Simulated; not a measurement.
Cell and atoms of amorphous Si20O40 on bcc Ta (110): The frame is taken from a snapshot of dynamics held at 1485 K (mean kinetic temperature of the stretch 1441 K), run with the CHGNet potential and a short-range wall. O atoms were pushed apart under 1.9 Å during the dynamics, to hinder bonds among them. The film was packed at a set density and make-up, and crystal atoms are held in the hot stages. The stretch lasted under a few ps.

```
CELL_PARAMETERS angstrom
      9.95709     0.00000     0.00000
      0.00000     9.38764     0.00000
      0.00000     0.00000    19.37498
ATOMIC_POSITIONS crystal
  Ta 0.01577 0.99046 0.02232
  Ta 0.15852 0.23025 0.01009
  Ta 0.99757 0.55669 0.00539
  Ta 0.22340 0.75404 0.01352
  Ta 0.33870 0.99188 0.02097
  Ta 0.45632 0.26973 0.98053
  Ta 0.34615 0.49104 0.02225
  Ta 0.53552 0.73307 0.00944
  Ta 0.65288 0.03136 0.02737
  Ta 0.85364 0.22019 0.02579
  Ta 0.67348 0.45681 0.98497
  Ta 0.82558 0.78847 0.00237
  Ta 0.16667 0.00000 0.13661
  Ta 0.00000 0.25000 0.13661
  Ta 0.16667 0.50000 0.13661
  Ta 0.00000 0.75000 0.13661
  Ta 0.50000 0.00000 0.13661
  Ta 0.33333 0.25000 0.13661
  Ta 0.50000 0.50000 0.13661
  Ta 0.33333 0.75000 0.13661
  Ta 0.83334 0.00000 0.13661
  Ta 0.66667 0.25000 0.13661
  Ta 0.83334 0.50000 0.13661
  Ta 0.66667 0.75000 0.13661
  Ta 0.00000 0.00000 0.25775
  Ta 0.16667 0.25000 0.25775
  Ta 0.00000 0.50000 0.25775
  Ta 0.16667 0.75000 0.25775
  Ta 0.33333 0.00000 0.25775
  Ta 0.50000 0.25000 0.25775
  Ta 0.33333 0.50000 0.25775
  Ta 0.50000 0.75000 0.25775
  Ta 0.66667 0.00000 0.25775
  Ta 0.83334 0.25000 0.25775
  Ta 0.66667 0.50000 0.25775
  Ta 0.83334 0.75000 0.25775
  Ta 0.20411 0.03054 0.39782
  Ta 0.02311 0.23576 0.36605
  Ta 0.22030 0.48319 0.38879
  Ta 0.00758 0.79510 0.39094
  Ta 0.54037 0.96882 0.38085
  Ta 0.39331 0.22545 0.38731
  Ta 0.51145 0.49229 0.38786
  Ta 0.31757 0.75176 0.38344
  Ta 0.83600 0.00287 0.37168
  Ta 0.69224 0.25325 0.37822
  Ta 0.84675 0.46114 0.40068
  Ta 0.67642 0.71775 0.36530
  Si 0.65571 0.70622 0.60529
  Si 0.96767 0.00055 0.56987
  Si 0.50819 0.51807 0.80134
  Si 0.05508 0.12469 0.89731
  Si 0.83544 0.02093 0.91780
  Si 0.17963 0.82044 0.63052
  Si 0.36782 0.58300 0.55946
  Si 0.93632 0.61294 0.62879
  Si 0.28392 0.84790 0.77344
  Si 0.90401 0.00195 0.80868
  Si 0.47429 0.31575 0.56331
  Si 0.71281 0.09563 0.63499
  Si 0.53552 0.08377 0.52252
  Si 0.34444 0.15340 0.86936
  Si 0.57626 0.83000 0.75877
  Si 0.25922 0.56528 0.87796
  Si 0.90376 0.31449 0.56187
  Si 0.23694 0.93922 0.89146
  Si 0.61438 0.21072 0.79202
  Si 0.01862 0.74300 0.86607
  O  0.19532 0.24822 0.43831
  O  0.04430 0.74077 0.63018
  O  0.19302 0.90749 0.70510
  O  0.12280 0.96206 0.57525
  O  0.38749 0.45452 0.60943
  O  0.65177 0.77839 0.67948
  O  0.37396 0.02349 0.48464
  O  0.83005 0.71734 0.41490
  O  0.51848 0.68293 0.55558
  O  0.67617 0.11555 0.71503
  O  0.48919 0.75837 0.41626
  O  0.92967 0.83237 0.80744
  O  0.66557 0.04440 0.47266
  O  0.35939 0.47910 0.83266
  O  0.00605 0.18129 0.58385
  O  0.93995 0.34315 0.47669
  O  0.76757 0.24681 0.59987
  O  0.37258 0.67808 0.94792
  O  0.51609 0.68408 0.78743
  O  0.15587 0.49955 0.93462
  O  0.56464 0.36595 0.75297
  O  0.67917 0.52631 0.44536
  O  0.58283 0.99850 0.60443
  O  0.89782 0.37747 0.97258
  O  0.03545 0.55988 0.39493
  O  0.64826 0.24184 0.97153
  O  0.46869 0.15594 0.80977
  O  0.93344 0.48048 0.57103
  O  0.13622 0.63330 0.83219
  O  0.68511 0.68139 0.94313
  O  0.46739 0.36264 0.47638
  O  0.60812 0.44253 0.88036
  O  0.93430 0.62874 0.91550
  O  0.50818 0.92609 0.96205
  O  0.84188 0.98643 0.62214
  O  0.16073 0.82775 0.45247
  O  0.43969 0.92223 0.74598
  O  0.27714 0.72270 0.58399
  O  0.81159 0.70825 0.58550
  O  0.28706 0.56715 0.48483
```

These are PBE, scalar-relativistic without spin-orbit coupling (plane waves to 420 eV, PAW) values and carry that method's errors. Sampling: a 2×2×1 Γ-centred mesh; Fermi-Dirac width 0.1 eV; no spin polarisation.

**Question.** What static pressure (without the ions' kinetic part) does the frame have on this sampling and cutoff?

**Answer.** 1.48 GPa

**Question.** What forces act on the atoms?

**Answer.** 
```json
[
 {"atom": "Ta1", "Fx": "0.71", "Fy": "-0.26", "Fz": "-1.44"},
 {"atom": "Ta2", "Fx": "1.06", "Fy": "1.66", "Fz": "0.40"},
 {"atom": "Ta3", "Fx": "0.68", "Fy": "-2.28", "Fz": "1.35"},
 {"atom": "Ta4", "Fx": "-3.03", "Fy": "-0.16", "Fz": "-0.74"},
 {"atom": "Ta5", "Fx": "1.87", "Fy": "1.64", "Fz": "-1.35"},
 {"atom": "Ta6", "Fx": "-0.92", "Fy": "-2.16", "Fz": "0.86"},
 {"atom": "Ta7", "Fx": "-1.75", "Fy": "1.10", "Fz": "-0.69"},
 {"atom": "Ta8", "Fx": "-0.21", "Fy": "1.29", "Fz": "0.20"},
 {"atom": "Ta9", "Fx": "-1.06", "Fy": "-1.93", "Fz": "-2.39"},
 {"atom": "Ta10", "Fx": "0.17", "Fy": "0.02", "Fz": "-0.28"},
 {"atom": "Ta11", "Fx": "0.66", "Fy": "2.49", "Fz": "-1.74"},
 {"atom": "Ta12", "Fx": "-1.24", "Fy": "-2.45", "Fz": "-0.14"},
 {"atom": "Ta13", "Fx": "0.33", "Fy": "-0.10", "Fz": "0.76"},
 {"atom": "Ta14", "Fx": "0.53", "Fy": "0.30", "Fz": "1.13"},
 {"atom": "Ta15", "Fx": "-0.35", "Fy": "0.29", "Fz": "-0.13"},
 {"atom": "Ta16", "Fx": "-0.04", "Fy": "-0.42", "Fz": "-0.07"},
 {"atom": "Ta17", "Fx": "-0.20", "Fy": "-0.29", "Fz": "1.89"},
 {"atom": "Ta18", "Fx": "-0.29", "Fy": "-0.03", "Fz": "-0.57"},
 {"atom": "Ta19", "Fx": "0.79", "Fy": "0.14", "Fz": "-0.13"},
 {"atom": "Ta20", "Fx": "1.24", "Fy": "-0.37", "Fz": "0.67"},
 {"atom": "Ta21", "Fx": "0.07", "Fy": "0.00", "Fz": "0.94"},
 {"atom": "Ta22", "Fx": "-0.16", "Fy": "0.56", "Fz": "0.72"},
 {"atom": "Ta23", "Fx": "-0.04", "Fy": "0.06", "Fz": "-0.31"},
 {"atom": "Ta24", "Fx": "0.34", "Fy": "0.09", "Fz": "0.03"},
 {"atom": "Ta25", "Fx": "0.48", "Fy": "-0.14", "Fz": "0.48"},
 {"atom": "Ta26", "Fx": "1.46", "Fy": "0.16", "Fz": "-1.12"},
 {"atom": "Ta27", "Fx": "0.60", "Fy": "0.02", "Fz": "0.38"},
 {"atom": "Ta28", "Fx": "-0.01", "Fy": "0.09", "Fz": "0.46"},
 {"atom": "Ta29", "Fx": "0.47", "Fy": "-0.08", "Fz": "1.04"},
 {"atom": "Ta30", "Fx": "0.97", "Fy": "0.03", "Fz": "-0.29"},
 {"atom": "Ta31", "Fx": "0.52", "Fy": "0.08", "Fz": "0.38"},
 {"atom": "Ta32", "Fx": "-0.78", "Fy": "-0.14", "Fz": "-2.05"},
 {"atom": "Ta33", "Fx": "0.33", "Fy": "-0.28", "Fz": "-0.79"},
 {"atom": "Ta34", "Fx": "0.54", "Fy": "0.23", "Fz": "-0.29"},
 {"atom": "Ta35", "Fx": "0.28", "Fy": "-0.26", "Fz": "0.12"},
 {"atom": "Ta36", "Fx": "1.06", "Fy": "0.39", "Fz": "-2.62"},
 {"atom": "Ta37", "Fx": "-0.99", "Fy": "-1.08", "Fz": "0.97"},
 {"atom": "Ta38", "Fx": "-0.55", "Fy": "-0.02", "Fz": "3.35"},
 {"atom": "Ta39", "Fx": "-1.70", "Fy": "-0.98", "Fz": "0.31"},
 {"atom": "Ta40", "Fx": "1.81", "Fy": "-2.03", "Fz": "-0.73"},
 {"atom": "Ta41", "Fx": "-2.08", "Fy": "1.40", "Fz": "0.82"},
 {"atom": "Ta42", "Fx": "-0.72", "Fy": "1.42", "Fz": "0.77"},
 {"atom": "Ta43", "Fx": "-0.60", "Fy": "-1.04", "Fz": "-1.47"},
 {"atom": "Ta44", "Fx": "-3.16", "Fy": "0.22", "Fz": "-0.11"},
 {"atom": "Ta45", "Fx": "-0.70", "Fy": "1.09", "Fz": "1.73"},
 {"atom": "Ta46", "Fx": "-1.94", "Fy": "-2.75", "Fz": "-0.53"},
 {"atom": "Ta47", "Fx": "0.86", "Fy": "2.66", "Fz": "0.18"},
 {"atom": "Ta48", "Fx": "-2.34", "Fy": "0.96", "Fz": "0.08"},
 {"atom": "Si49", "Fx": "-1.14", "Fy": "0.66", "Fz": "-0.51"},
 {"atom": "Si50", "Fx": "0.49", "Fy": "3.43", "Fz": "-0.88"},
 {"atom": "Si51", "Fx": "3.72", "Fy": "-6.06", "Fz": "2.41"},
 {"atom": "Si52", "Fx": "0.37", "Fy": "-0.06", "Fz": "-0.46"},
 {"atom": "Si53", "Fx": "-0.81", "Fy": "-0.34", "Fz": "2.25"},
 {"atom": "Si54", "Fx": "0.55", "Fy": "3.90", "Fz": "-2.31"},
 {"atom": "Si55", "Fx": "-0.78", "Fy": "5.37", "Fz": "-2.60"},
 {"atom": "Si56", "Fx": "-2.16", "Fy": "-0.73", "Fz": "0.98"},
 {"atom": "Si57", "Fx": "1.70", "Fy": "1.57", "Fz": "-1.02"},
 {"atom": "Si58", "Fx": "-0.36", "Fy": "2.37", "Fz": "-1.44"},
 {"atom": "Si59", "Fx": "0.12", "Fy": "1.19", "Fz": "-1.09"},
 {"atom": "Si60", "Fx": "0.46", "Fy": "-0.84", "Fz": "0.90"},
 {"atom": "Si61", "Fx": "-2.26", "Fy": "-2.54", "Fz": "1.10"},
 {"atom": "Si62", "Fx": "0.47", "Fy": "0.48", "Fz": "0.17"},
 {"atom": "Si63", "Fx": "2.66", "Fy": "2.50", "Fz": "-1.68"},
 {"atom": "Si64", "Fx": "-1.97", "Fy": "1.69", "Fz": "2.10"},
 {"atom": "Si65", "Fx": "1.73", "Fy": "-2.56", "Fz": "-0.94"},
 {"atom": "Si66", "Fx": "-1.87", "Fy": "-0.62", "Fz": "0.50"},
 {"atom": "Si67", "Fx": "2.84", "Fy": "0.87", "Fz": "-2.37"},
 {"atom": "Si68", "Fx": "0.60", "Fy": "0.16", "Fz": "0.96"},
 {"atom": "O69", "Fx": "0.15", "Fy": "-0.49", "Fz": "-1.55"},
 {"atom": "O70", "Fx": "-2.38", "Fy": "-2.17", "Fz": "0.32"},
 {"atom": "O71", "Fx": "0.67", "Fy": "-1.34", "Fz": "-0.05"},
 {"atom": "O72", "Fx": "2.17", "Fy": "-2.70", "Fz": "1.84"},
 {"atom": "O73", "Fx": "0.59", "Fy": "-3.01", "Fz": "0.30"},
 {"atom": "O74", "Fx": "-1.48", "Fy": "-0.40", "Fz": "1.72"},
 {"atom": "O75", "Fx": "2.94", "Fy": "1.11", "Fz": "-0.60"},
 {"atom": "O76", "Fx": "3.48", "Fy": "0.10", "Fz": "2.85"},
 {"atom": "O77", "Fx": "1.43", "Fy": "-1.14", "Fz": "1.17"},
 {"atom": "O78", "Fx": "-0.59", "Fy": "1.10", "Fz": "1.34"},
 {"atom": "O79", "Fx": "3.62", "Fy": "-0.09", "Fz": "1.73"},
 {"atom": "O80", "Fx": "1.29", "Fy": "-3.07", "Fz": "0.15"},
 {"atom": "O81", "Fx": "-0.15", "Fy": "0.13", "Fz": "-1.07"},
 {"atom": "O82", "Fx": "0.66", "Fy": "-0.60", "Fz": "-1.44"},
 {"atom": "O83", "Fx": "-0.81", "Fy": "0.83", "Fz": "-0.98"},
 {"atom": "O84", "Fx": "-1.53", "Fy": "-0.90", "Fz": "-1.37"},
 {"atom": "O85", "Fx": "-1.31", "Fy": "1.01", "Fz": "-0.90"},
 {"atom": "O86", "Fx": "-1.75", "Fy": "-2.43", "Fz": "-2.11"},
 {"atom": "O87", "Fx": "-0.63", "Fy": "-2.66", "Fz": "0.50"},
 {"atom": "O88", "Fx": "1.80", "Fy": "-1.28", "Fz": "1.56"},
 {"atom": "O89", "Fx": "-0.63", "Fy": "3.58", "Fz": "0.59"},
 {"atom": "O90", "Fx": "0.10", "Fy": "-0.71", "Fz": "0.43"},
 {"atom": "O91", "Fx": "-0.31", "Fy": "2.18", "Fz": "-3.15"},
 {"atom": "O92", "Fx": "-0.29", "Fy": "2.98", "Fz": "-1.79"},
 {"atom": "O93", "Fx": "-0.94", "Fy": "0.10", "Fz": "-0.08"},
 {"atom": "O94", "Fx": "0.95", "Fy": "-0.47", "Fz": "0.38"},
 {"atom": "O95", "Fx": "-3.07", "Fy": "-1.23", "Fz": "1.78"},
 {"atom": "O96", "Fx": "0.76", "Fy": "1.07", "Fz": "1.78"},
 {"atom": "O97", "Fx": "-0.05", "Fy": "0.86", "Fz": "-1.40"},
 {"atom": "O98", "Fx": "-0.41", "Fy": "-0.30", "Fz": "1.79"},
 {"atom": "O99", "Fx": "0.22", "Fy": "-0.53", "Fz": "2.09"},
 {"atom": "O100", "Fx": "-1.14", "Fy": "0.99", "Fz": "-0.20"},
 {"atom": "O101", "Fx": "-0.61", "Fy": "2.06", "Fz": "-1.01"},
 {"atom": "O102", "Fx": "0.04", "Fy": "0.08", "Fz": "0.43"},
 {"atom": "O103", "Fx": "-0.33", "Fy": "-0.46", "Fz": "0.55"},
 {"atom": "O104", "Fx": "1.12", "Fy": "0.60", "Fz": "-2.42"},
 {"atom": "O105", "Fx": "-1.80", "Fy": "-1.33", "Fz": "0.12"},
 {"atom": "O106", "Fx": "0.67", "Fy": "0.01", "Fz": "1.94"},
 {"atom": "O107", "Fx": "-0.64", "Fy": "-0.47", "Fz": "-0.95"},
 {"atom": "O108", "Fx": "0.91", "Fy": "-0.58", "Fz": "-0.41"}
]
```
(forces in eV/Å)
